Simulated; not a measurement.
Consider Rb in the bcc (W type) structure (space group Im-3m, No. 229; a = 5.748 Å).

The values are results of plane-wave PAW DFT at the r2SCAN level (unnamed code 500 eV), scalar-relativistic without spin-orbit coupling, not measurements.

One change was made to it. Results:

| quantity | base | after |
|---|---|---|
| density | 1.49 g/cm³ | 2.61 g/cm³ |
| band gap | zero | zero |

Question: Which of these changes matches the shifts?
A) Rb → Cs
B) Rb → La
C) Rb → Y
D) Rb → Sr

Answer: D, Rb → Sr. For comparison, the density in the other runs: Rb → Cs gives 1.78 g/cm³; Rb → La gives 6.03 g/cm³; Rb → Y gives 4.39 g/cm³.

Whether these cells are dynamically stable was not tested. At ambient pressure, Y and La take the bcc structure only at high temperature, below their melting points; the cells here are static ones. All final runs are without spin polarisation. Y has a high density of states at the Fermi level and may be magnetic at this level. This is not the structure that Sr has at room temperature and ambient pressure. This is not the structure that La has at room temperature and ambient pressure.
